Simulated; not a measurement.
Band offset of GaP/AlAs (0001) on GaP by the potential line-up, from a (0001) superlattice of 6 layers of GaP and 6 of AlAs (both in the wurtzite type), in-plane lattice that of GaP; the cell holds Ga6P6Al6As6 (GaP and AlAs held in this type, which need not be the stable form). Offsets are the edge of AlAs less that of GaP.

Methods: PBE (plane waves to 420 eV, PAW); HSE06 (plane waves to 420 eV, PAW). Geometries and values that name no level are of the first. Scalar-relativistic, without spin–orbit coupling; PBE gaps are too small against experiment. Its k-point mesh 9×9×1, Fermi–Dirac width 0.01 eV. HSE06 ran on meshes of its own (6×6×3); its edges and gaps are taken over the mesh and over extra points off it, mostly where PBE has its edges.

```csv
quantity (eV),GaP,AlAs
valence edge over the bulk's mean potential (HSE06),3.036,1.279
conduction edge over the same (HSE06),5.113,3.290
```

In the superlattice the mean electrostatic potential energy in AlAs lies +1.974 eV against that in GaP (PBE).

Q: Work out the offsets and the type of alignment.

A: Valence: 1.279 − (3.036) + (+1.974) = +0.22 eV. Conduction: 3.290 − (5.113) + (+1.974) = +0.15 eV. The junction is type II (staggered).
